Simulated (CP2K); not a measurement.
Worked example: self-consistent single point of SrClF (P4/nmm, 6 atoms in the cell) in CP2K.

Level of theory: CP2K with LDA (Pade form), GPW, DZVP-MOLOPT-SR-GTH basis, GTH-PADE potentials (GTH_POTENTIALS).

```xyz
6
Lattice="4.1296 0.0000 0.0000 0.0000 4.1296 0.0000 0.0000 0.0000 6.9766" Properties=species:S:1:pos:R:3 pbc="T T T"
Sr     0.0000     2.0648     5.5778
Sr     2.0648     0.0000     1.3988
Cl     2.0648     0.0000     4.4992
Cl     0.0000     2.0648     2.4774
F      2.0648     2.0648     0.0000
F      0.0000     0.0000     0.0000
```

Reference input (self-consistent single point, DFT PBEsol, GPW, DZVP-MOLOPT-SR-GTH basis, GTH-PBE potentials (GTH_POTENTIALS)): CUTOFF = 550 Ry; REL_CUTOFF = 40 Ry; SMEAR/METHOD = FERMI_DIRAC; ELECTRONIC_TEMPERATURE = 116.05 K; KPOINTS/SCHEME = MONKHORST-PACK 7 7 4; GAMMA_CENTERED = T; XC_FUNCTIONAL = PBE:PBESOL; Sr/BASIS_SET = DZVP-MOLOPT-SR-GTH-q10; Sr/POTENTIAL = GTH-PBE-q10; Cl/BASIS_SET = DZVP-MOLOPT-SR-GTH-q7; Cl/POTENTIAL = GTH-PBE-q7; F/BASIS_SET = DZVP-MOLOPT-SR-GTH-q7. This run's input differs from it in these lines:

```diff
@@ -43,6 +43,3 @@
     &XC
-      &XC_FUNCTIONAL
-        &PBE
-          PARAMETRIZATION PBESOL
-        &END PBE
+      &XC_FUNCTIONAL PADE
       &END XC_FUNCTIONAL
@@ -80,3 +77,3 @@
       BASIS_SET DZVP-MOLOPT-SR-GTH-q10
-      POTENTIAL GTH-PBE-q10
+      POTENTIAL GTH-PADE-q10
     &END KIND
@@ -84,3 +81,3 @@
       BASIS_SET DZVP-MOLOPT-SR-GTH-q7
-      POTENTIAL GTH-PBE-q7
+      POTENTIAL GTH-PADE-q7
     &END KIND
@@ -88,3 +85,3 @@
       BASIS_SET DZVP-MOLOPT-SR-GTH-q7
-      POTENTIAL GTH-PBE-q7
+      POTENTIAL GTH-PADE-q7
     &END KIND
```

The program printed (abridged):

```
 SCF WAVEFUNCTION OPTIMIZATION

  Step     Update method      Time    Convergence         Total energy    Change
     1 NoMix/Diag. 0.30E+00      -     1.89349820      -140.4989971046 -1.40E+02
     2 Broy./Diag. 0.30E+00      -     0.06289025      -138.1033239686  2.40E+00
     3 Broy./Diag. 0.30E+00      -     0.01648236      -140.1038367571 -2.00E+00
     4 Broy./Diag. 0.30E+00      -     0.00911401      -140.3878483781 -2.84E-01
     5 Broy./Diag. 0.30E+00      -     0.00340382      -140.3334773450  5.44E-02
     6 Broy./Diag. 0.30E+00      -     0.00245113      -140.4080395686 -7.46E-02
   [... 2 lines left out ...]
     9 Broy./Diag. 0.30E+00      -     0.00006139      -140.3936296632  2.86E-03
    10 Broy./Diag. 0.30E+00      -     0.00004270      -140.3936700341 -4.04E-05
    11 Broy./Diag. 0.30E+00      -     0.00000692      -140.3933362495  3.34E-04
    12 Broy./Diag. 0.30E+00      -     0.00000095      -140.3933453295 -9.08E-06
  *** SCF run converged in    12 steps ***

  Overlap energy of the core charge distribution:               0.00000000000000
  Self energy of the core charge distribution:               -311.47582462533200
  Core Hamiltonian energy:                                     76.81062556696980
  Hartree energy:                                             117.89903104240192
  Exchange-correlation energy:                                -23.62717731351934
  Electronic entropic energy:                                  -0.00000000000000
  Fermi energy:                                                 0.16667167749010

  Total energy:                                              -140.39334532947962
  Total energy (extrapolated to T->0):                       -140.39334532947962

                     Mulliken Population Analysis

   [... lines left out ...]

 STRESS| Analytical stress tensor [bar]
 STRESS|                        x                   y                   z
 STRESS|      x       -3.71324834586E+04   1.86847616595E-04   1.33665876214E-04
 STRESS|      y        1.86847616595E-04  -3.71324946533E+04   1.33704345974E-04
 STRESS|      z        1.33665876214E-04   1.33704345974E-04  -3.85554991943E+04
 STRESS| 1/3 Trace                                            -3.76068257687E+04
```

The run converged in 12 iterations. Against the reference run the pressure goes from -0.65 to -3.76 GPa, the largest force goes from 0.053 to 0.109 eV/Å and the gap on the mesh goes from 5.882 to 5.691 eV.

The starting cell comes from a database of computed structures (which also holds hypothetical and non-ambient phases and stackings), without a prior relaxation at this level. Values carry the incompleteness of an atom-centred basis. With a pressure of about -4 GPa the cell is away from its equilibrium volume at this level.
